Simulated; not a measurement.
A 62-atom cell of Ta vacancy + N vacancy in rock-salt TaN, charge 0, off equilibrium (a step of a relaxation). The numbers are results of PBE, PAW (plane waves to 420 eV), not measurements. 4×4×4 shifted k-points, no spin polarisation. The relaxation began from host sites. No random moves were made, so the site's symmetry is held.

```
62
Lattice="8.834 0.000 0.000 0.000 8.834 0.000 0.000 0.000 8.834" Properties=species:S:1:pos:R:3 pbc="T T T"
Ta     0.000     2.132     2.139
Ta     2.132     0.000     2.139
Ta     2.144     2.144     0.081
N      0.000     2.152    -0.016
N      2.152     0.000    -0.016
N      2.213     2.213     2.308
Ta     0.000     0.000     4.171
Ta     0.000     2.167     6.672
Ta     2.167     0.000     6.672
Ta     2.231     2.231     4.513
N      0.000     0.000     6.478
N      0.000     2.205     4.395
N      2.205     0.000     4.395
N      2.208     2.208     6.730
Ta     0.000     4.417     0.057
Ta     0.000     6.703     2.139
Ta     2.249     4.417     2.074
Ta     2.144     6.691     0.081
N      0.000     4.417     2.312
N      0.000     6.683    -0.016
N      2.215     4.417    -0.144
N      2.213     6.621     2.308
Ta     0.000     4.417     4.519
Ta     0.000     6.668     6.672
Ta     2.248     4.417     6.497
Ta     2.231     6.604     4.513
N      0.000     4.417     6.720
N      0.000     6.629     4.395
N      2.212     4.417     4.244
N      2.208     6.626     6.730
Ta     4.417     0.000     0.057
Ta     4.417     2.249     2.074
Ta     6.703     0.000     2.139
Ta     6.691     2.144     0.081
N      4.417     0.000     2.312
N      4.417     2.215    -0.144
N      6.683     0.000    -0.016
N      6.621     2.213     2.308
Ta     4.417     0.000     4.519
Ta     4.417     2.248     6.497
Ta     6.668     0.000     6.672
Ta     6.604     2.231     4.513
N      4.417     0.000     6.720
N      4.417     2.212     4.244
N      6.629     0.000     4.395
N      6.626     2.208     6.730
Ta     4.417     4.417     0.168
Ta     4.417     6.586     2.074
Ta     6.586     4.417     2.074
Ta     6.691     6.691     0.081
N      4.417     4.417     2.415
N      4.417     6.619    -0.144
N      6.619     4.417    -0.144
N      6.621     6.621     2.308
Ta     4.417     4.417     4.562
Ta     4.417     6.587     6.497
Ta     6.587     4.417     6.497
Ta     6.604     6.604     4.513
N      4.417     4.417     6.837
N      4.417     6.622     4.244
N      6.622     4.417     4.244
N      6.626     6.626     6.730
```

Q: Which atoms (counted from 1) feel the largest forces, and how much energy is released by the end of this relaxation?

A: 
| atom | Fx | Fy | Fz | size (eV/Å) |
|---|---|---|---|---|
| Ta47 | 0.00 | 0.00 | -0.43 | 0.43 |
| Ta32 | 0.00 | -0.33 | -0.13 | 0.36 |
| Ta48 | 0.00 | 0.33 | -0.13 | 0.36 |
| Ta17 | -0.33 | 0.00 | -0.13 | 0.36 |
| Ta49 | 0.33 | 0.00 | -0.13 | 0.36 |
Relaxation lowers the energy by 0.21 eV.
